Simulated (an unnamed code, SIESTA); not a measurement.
One structure in several programs: LaCuSeO (P4/nmm, 8 atoms in the cell)

Self-consistent single point.

```xyz
8
Lattice="4.0695 0.0000 0.0000 0.0000 4.0695 0.0000 0.0000 0.0000 8.8245" Properties=species:S:1:pos:R:3 pbc="T T T"
La     0.0000     2.0348     7.5889
La     2.0348     0.0000     1.2356
Cu     2.0348     2.0348     4.4123
Cu     0.0000     0.0000     4.4123
Se     0.0000     2.0348     2.9191
Se     2.0348     0.0000     5.9055
O      2.0348     2.0348     0.0000
O      0.0000     0.0000     0.0000
```

Shared settings, as the unnamed code writes them: kpoints.mp_grid.grid = 5 5 3; scf.occupations.method = fixed. Potentials and cutoffs stand in the table.

| code | model | pressure (GPa) | largest force (eV/Å) | gap on the mesh (eV) | cutoff |
|---|---|---|---|---|---|
| SIESTA | GGA PBEsol+U, numerical atomic orbitals TZP, PseudoDojo PBEsol standard norm-conserving potentials (rewritten from UPF to PSML) | 1.30 | 0.379 | 1.900 | grid 300 Ry |
| unnamed code | PBEsol+U, PAW files made with PBE | -3.06 | 0.324 | 2.004 | default |

Size of the force on each atom (eV/Å): Sizes of forces hide their directions: those on La point in opposite directions along c in the two programs, those on Se in the same.

| code | La1 | La2 | Cu3 | Cu4 | Se5 | Se6 | O7 | O8 |
|---|---|---|---|---|---|---|---|---|
| SIESTA | 0.379 | 0.379 | 0.000 | 0.000 | 0.352 | 0.352 | 0.000 | 0.000 |
| unnamed code | 0.324 | 0.324 | 0.000 | 0.000 | 0.054 | 0.054 | 0.000 | 0.000 |

Hubbard term: [{species: Cu, l: d, u_eff: 7.0}] eV.

Gaps are read on the mesh.

On the unnamed code's run: spin polarisation is off. The U value is a test value, and it acts on the full d shell of Cu⁺.

SIESTA uses small atom-centred bases, whose incompleteness enters pressures, forces and empty levels differently from a plane-wave cutoff. The unnamed code's pressure is given at a fixed set of plane waves, as the other plane-wave codes print theirs; with its correction for the finite basis it is -2.86 GPa. The same U acts on different projectors in each program, which moves gaps, moments and pressures.

The starting cell comes from a database of computed structures (which also holds hypothetical and non-ambient phases and stackings), without a prior relaxation at this level.

Keys are those of the unnamed code.
